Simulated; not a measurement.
## SrHfO3, response to strain

Base system: SrHfO3 in the cubic perovskite structure (space group Pm-3m, No. 221; a = 4.106 Å). Axes: x, y, z lie along the cube axes.

Strains are applied to the cell and any free atomic positions relax; under biaxial strain the out-of-plane vector relaxes too.

All numbers come from PBEsol (plane waves to 420 eV, PAW, without spin-orbit coupling).

```tsv
variant	gap character	shortest interatomic distance	band gap
base	–	2.053 Å	3.72 eV
biaxial strain +0.76 %, plane normal [001], relaxed out of plane	indirect, A → Γ	2.047 Å	___
biaxial strain −4.77 %, plane normal [111], relaxed out of plane	indirect, T → Γ	2.021 Å	___
tensor shear ε_yz = −0.48 %	indirect, T → Γ	2.053 Å	___
tensor shear ε_xy = −2.56 %	indirect, T → Γ	2.053 Å	___
```

**Question.** Complete the table.

**Answer.** 
- biaxial strain +0.76 %, plane normal [001], relaxed out of plane, band gap: 3.66 eV
- biaxial strain −4.77 %, plane normal [111], relaxed out of plane, band gap: 3.28 eV
- tensor shear ε_yz = −0.48 %, band gap: 3.68 eV
- tensor shear ε_xy = −2.56 %, band gap: 3.48 eV

With Hf present, leaving out spin-orbit coupling can change the band edges. No phonon test of stability was made. Many cubic perovskites are stable only at high temperature; tilts and polar distortions were not tested. k-point labels follow each cell's own Brillouin zone.

The program is a quantum-chemistry and plane-wave code.
